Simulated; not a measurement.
# KMgH3: pressure series

Consider KMgH$_{3}$ in the cubic perovskite structure (space group Pm-3m, No. 221; a = 3.976 Å).

Cell and atoms are relaxed at each pressure.

Computed with PBEsol (PAW, without spin-orbit coupling), earlier PAW set.

| variant | lattice parameter a | band gap | smallest direct gap | gap character |
|---|---|---|---|---|
| base | 3.976 Å | 2.37 eV | 4.55 eV | indirect, X → R |
| pressure −2 GPa | 4.058 Å | 2.17 eV | 4.25 eV | indirect, X → R |
| pressure −1 GPa | ? | ? | ? | indirect, X → R |
| pressure 3 GPa | 3.882 Å | 2.61 eV | 4.93 eV | indirect, X → R |
| pressure 7 GPa | 3.787 Å | 2.89 eV | 5.35 eV | indirect, X → R |
| pressure 15 GPa | 3.651 Å | 3.35 eV | 5.60 eV | indirect, X → R |
| pressure 30 GPa | 3.484 Å | 3.64 eV | 5.56 eV | indirect, X → M |
| pressure 50 GPa | 3.340 Å | 3.72 eV | 5.45 eV | indirect, X → M |
| pressure 75 GPa | 3.216 Å | 3.81 eV | 5.30 eV | indirect, X → M |
| pressure 100 GPa | 3.124 Å | 3.89 eV | 5.10 eV | indirect, X → M |

What belongs in the blanks?


- pressure −1 GPa, lattice parameter a: 4.015 Å
- pressure −1 GPa, band gap: 2.27 eV
- pressure −1 GPa, smallest direct gap: 4.41 eV

Load acts through the strain it causes; cell and atoms are relaxed under it. No phonon test of stability was made. Competing high-pressure phases were not computed. Many cubic perovskites are stable only at high temperature; tilts and polar distortions were not tested.
